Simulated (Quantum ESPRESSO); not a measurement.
## Convergence test for CdH2O2 (P1, 5 atoms in the cell)

```
CELL_PARAMETERS angstrom
      3.51553     0.00000     0.00000
     -1.75777     3.04454     0.00000
      0.00000     0.00000     4.64298
ATOMIC_POSITIONS crystal
  Cd 0.99234 0.99279 0.99821
  H  0.68299 0.35983 0.56041
  H  0.33659 0.66617 0.43266
  O  0.65310 0.34039 0.76321
  O  0.33498 0.64083 0.24552
```

Computed with LDA (PZ), GBRV 1.5 ultrasoft (LDA) pseudopotentials (plane waves; Quantum ESPRESSO 7.5).

The starting cell comes from a database of computed structures (which also holds hypothetical and non-ambient phases and stackings), without a prior relaxation at this level. Its atoms were displaced at random from the sites of space group no. 164. In the base run, with a pressure of about 6 GPa the cell is away from its equilibrium volume at this level. In the base run, forces exceed 1 eV/Å.

Held fixed: ecutwfc = 40 Ry; ecutrho = 200 Ry; occupations = smearing; smearing = gaussian; degauss = 0.000734986 Ry; potentials = {Cd: cd_lda_v1.uspp.F.UPF, H: h_lda_v1.4.uspp.F.UPF, O: o_lda_v1.2.uspp.F.UPF}; K_POINTS = automatic 9 9 6 0 0 0; mixing_beta = 0.4.

ΔF is the free energy per atom less that of the last row (1e-13 Ry).

| conv_thr | ΔF (meV/atom) | pressure (GPa) | largest force (eV/Å) | gap on the mesh (eV) | iterations |
|---|---|---|---|---|---|
| 0.0001 Ry | 0.19 | 7.35 | 8.950 | 1.688 | 5 |
| 1e-05 Ry | 0.01 | 5.44 | 8.982 | 1.676 | 6 |
| 1e-07 Ry | 0.00 | 5.79 | 8.986 | 1.677 | 10 |
| 1e-09 Ry | 0.00 | 5.82 | 8.985 | 1.677 | 11 |
| 1e-10 Ry | 0.00 | 5.82 | 8.985 | 1.677 | 12 |
| 1e-11 Ry | 0.00 | 5.82 | 8.985 | 1.677 | 13 |
| 1e-13 Ry | 0.00 | 5.82 | 8.985 | 1.677 | 15 |

Pressure within 0.05 GPa of the last row: from conv_thr = 1e-07 Ry on; the one before it is off by 0.38 GPa. The value it settles on is 5.82 GPa at this level of theory and with the other settings as held.

Largest force within 0.005 eV/Å of the last row: from conv_thr = 1e-05 Ry on; the one before it is off by 0.035 eV/Å. The value it settles on is 8.985 eV/Å at this level of theory and with the other settings as held.

The gap is read on the k-point mesh of the run and can differ from the gap over the whole zone at this level.

Left out of this page: 1 run of the series outside the window shown, repeating another row's setting, or not comparable.
